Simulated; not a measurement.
Start from BP in the zinc blende structure (space group F-43m, No. 216; a = 4.520 Å).

The other end (x = 1) is BAs in the zinc blende structure (space group F-43m, No. 216): 13.55 Å³/atom, gap 1.08 eV.

Calculations: PBEsol, no spin-orbit coupling.

As replaces a fraction x of P; each row is one arrangement (x, atoms in the cell, starting space group or random), fully relaxed.

One change was made to it. Results:

| quantity | base | after |
|---|---|---|
| shortest interatomic distance | 1.957 Å | 1.943 Å |
| deviation of the volume from the linear (Vegard-type) interpolation | – | -0.1 % |
| mixing energy | – | +18 meV/atom |
| band gap | 1.11 eV | 1.00 eV |
| valence-band top at Γ (three highest levels, from the VBM) | 0.00, 0.00, 0.00 eV | 0.00, 0.00, -0.16 eV |

Q: Which change produced these results?
A. x(As) = 0.5, 8 atoms, Pmn2_1
B. x(As) = 0.5, 8 atoms, I-42d
C. x(As) = 0.25, 8 atoms, Pmm2
D. x(As) = 0.333, 6 atoms, P3m1

A: D, x(As) = 0.333, 6 atoms, P3m1. For comparison, the mixing energy in the other runs: x(As) = 0.25, 8 atoms, Pmm2 gives +8 meV/atom; x(As) = 0.5, 8 atoms, Pmn2_1 gives +9 meV/atom; x(As) = 0.5, 8 atoms, I-42d gives +3 meV/atom.

Each cell is one ordered arrangement of few atoms, which overstates ordering effects compared with a random alloy. No phonon test of stability was made.
